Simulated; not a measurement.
Start from SrTiO$_{3}$ in the cubic perovskite structure (space group Pm-3m, No. 221; a = 3.936 Å). Axes: x, y, z lie along the cube axes.

Computed with PBE (plane waves to 420 eV, PAW, no SOC).

Before the change:

| Property | Result |
|---|---|
| Shortest interatomic distance | 1.968 Å |
| Pressure | 0.1 kbar |
| Band gap | 1.84 eV |

Modification: biaxial strain +2.40 %, plane normal [001], relaxed out of plane (Cartesian); in-plane vectors clamped, the third vector and the atoms free.

**Question.** What happens to the shortest interatomic distance, pressure, energy relative to the base and band gap?

**Answer.** The shortest interatomic distance decreases by 0.027 Å, from 1.968 Å to 1.941 Å; the pressure (mean of the normal stresses, compression positive) drops by 49.6 kbar (0.1 kbar → -49.5 kbar); the energy rises by 14 meV/atom; the band gap drops by 0.12 eV (1.84 eV → 1.72 eV).

Stability against distortions was not tested. The final runs are not spin-polarised. Many cubic perovskites are stable only at high temperature; tilts and polar distortions were not tested.

The program is a first-principles code.
